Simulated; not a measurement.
**InAs, response to strain**

Take InAs in the zinc blende structure (space group F-43m, No. 216; a = 6.1096 Å) as the base.

Strains are applied to the cell and any free atomic positions relax.

The values are results of r2SCAN (PAW, scalar-relativistic without spin-orbit coupling), not measurements.

Candidates:
(a) isotropic strain +2.00 %
(b) isotropic strain +1.00 %
(c) isotropic strain +0.50 %

Notes on the quantities. energy relative to the base: free energy F.

### Question
Order them by energy relative to the base, highest first.

### Answer
(a) isotropic strain +2.00 % (+17 meV/atom), (b) isotropic strain +1.00 % (+4.4 meV/atom), (c) isotropic strain +0.50 % (+1.1 meV/atom)

A case with no gap was solved on a k-mesh chosen for an insulator, which is coarse for it. Whether these cells are dynamically stable was not tested. The final runs are not spin-polarised.
